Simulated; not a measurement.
Input and output of a self-consistent single point for ZrC (I4mm, 2 atoms in the cell) (unnamed code).

Computed with PBE (plane waves, PAW; the unnamed code).

```xyz
2
Lattice="0.0000 2.3571 2.3571 2.3571 0.0000 2.3571 2.3571 2.3571 0.0000" Properties=species:S:1:pos:R:3 pbc="T T T"
Zr     0.0000     0.0000     0.0500
C      2.3571     2.3571     2.3571
```

Reference input (self-consistent single point, DFT, PBE, plane waves, default PAW files): basis.ecutwfc = 420 eV; kpoints.mp_grid.grid = 12 12 12; hamiltonian.xc = pbe; hamiltonian.pseudopotentials = {kind: paw} (the program's default PAW files); scf.occupations.method = fermi_dirac; scf.occupations.width = 0.1 eV. This run's input differs from it in these lines:

Unnamed-code input:
```diff
@@ -13,3 +13,3 @@
   mp_grid:
-    grid: [12, 12, 12]
+    grid: [20, 20, 20]
 hamiltonian:
@@ -20,4 +20,4 @@
   occupations:
-    method: fermi_dirac
-    width: 0.1
+    method: gaussian
+    width: 0.02
 output:
```

Output, abridged:

```
SCF iter   1: F=—  HF=-4436.487755 eV  |F-HF|=—  |Δ(HF+E_count)|=         —  Δρ=1.57e-3  dr2=6.71e-4  ethr=1.77e-3  ⟨swp⟩=5.5  Hψ=39164  notcnv=0
all-band conjugate gradients solve this SCF's bands
preconditioner: auto → none
SCF iter   2: F=—  HF=-4436.487353 eV  |F-HF|=—  |Δ(HF+E_count)|=   4.02e-4  Δρ=9.23e-4  dr2=2.56e-4  ethr=4.19e-6  ⟨swp⟩=2.6  Hψ=16881  notcnv=0
SCF iter   3: F=—  HF=-4436.487333 eV  |F-HF|=—  |Δ(HF+E_count)|=   2.05e-5  Δρ=2.80e-4  dr2=1.78e-5  ethr=1.60e-6  ⟨swp⟩=2.0  Hψ=9861  notcnv=0
SCF iter   4: F=—  HF=-4436.487325 eV  |F-HF|=—  |Δ(HF+E_count)|=   7.47e-6  Δρ=9.26e-5  dr2=1.84e-6  ethr=1.11e-7  ⟨swp⟩=2.3  Hψ=12741  notcnv=0
iter 5 did not close the SCF: its close was put off for the readings that it lacked (scf_convergence_deferred on its scf_iter line)
SCF iter   5: F=-4436.487325 eV  HF=-4436.487325 eV  |F-HF|=1.67e-9  |Δ(HF+E_count)|=   6.11e-7  Δρ=1.16e-5  dr2=1.95e-8  ethr=1.15e-8  ⟨swp⟩=2.0  Hψ=12763  notcnv=0
SCF iter   6: F=-4436.487325 eV  HF=-4436.487325 eV  |F-HF|=4.25e-9  |Δ(HF+E_count)|=   7.60e-9  Δρ=5.49e-6  dr2=5.77e-9  ethr=1.22e-10  ⟨swp⟩=2.0  Hψ=26037  notcnv=0
SCF 1 converged in 6 iterations: F = -4436.487325 eV  dr2 = 5.77e-9
Free energy (F): -4436.487325 eV
Internal energy: -4436.487285 eV  (E = F + TS)
E sigma→0 (E₀):  -4436.487305 eV
Entropy (-TS):   -0.000040 eV (-0.020 meV/atom)
Fermi energy:    14.752692 eV
--- Forces (eV/Å), atoms counted from 1 ---
  atom   1  Zr     0.00000000     0.00000000    -0.33716134
  atom   2  C      0.00000000     0.00000000     0.33713192
--- Stress (GPa, compression-positive) ---
       -0.806449       0.000000       0.000000
        0.000000      -0.806449      -0.000000
        0.000000       0.000000      -0.082940
  P = ⅓ Tr σ = -0.5653 GPa (-5.653 kbar)
  The stress holds the Pulay correction. Without it, at fixed plane waves, as pw.x and ABINIT print it: P = -0.7640 GPa
```

The run converged in 6 iterations. Against the reference run the free energy rises by 2.3 meV/atom, the pressure moves little (-0.54 to -0.57 GPa) and the largest force moves little (0.333 to 0.337 eV/Å).

The starting cell has typed, rounded lattice constants, without a prior relaxation at this level. Its lattice was rescaled by up to half a per cent. One atom was moved a little off its site on purpose. The unnamed code's pressure includes its estimate of the finite-basis (Pulay) stress.
